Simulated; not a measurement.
System: KNbO₃ (R3m, No. 160, 5 atoms in the cell; start mp-7375; a measured phase of this formula has another space group). Method: dielectric-dependent PBEsol hybrid (plane waves, PAW).

Run with plane-wave cutoff 460 eV, 6×6×6 k mesh, Fermi–Dirac smearing 0.01 eV, no spin polarisation, scalar-relativistic PAW data made under PBE.

Cell (relaxed with PBEsol):

```
KNbO3
1.0
    2.82925     1.63347     2.31679
   -2.82925     1.63347     2.31679
    0.00000    -3.26693     2.31679
K Nb O
1 1 3
Direct
  0.98582   0.98582   0.98582
  0.49649   0.49649   0.49649
  0.96937   0.47089   0.47089
  0.47089   0.96937   0.47089
  0.47089   0.47089   0.96937
```

Q: Predict the band gap and smallest direct gap on the k points sampled.

A: 
- band gap = 3.65 eV (on the SCF k mesh)
- smallest direct gap on the k points sampled = 4.59 eV

Note: cell and atoms aren't relaxed at this level (largest force component 0.28 eV/Å, pressure -3.5 GPa).

Spin–orbit coupling is not included.

The computed numbers hold no vibrational or temperature effects.

The result took about 4 core-minutes (a rough figure).

A start named mp-… is a Materials Project structure, which need not be a measured phase.
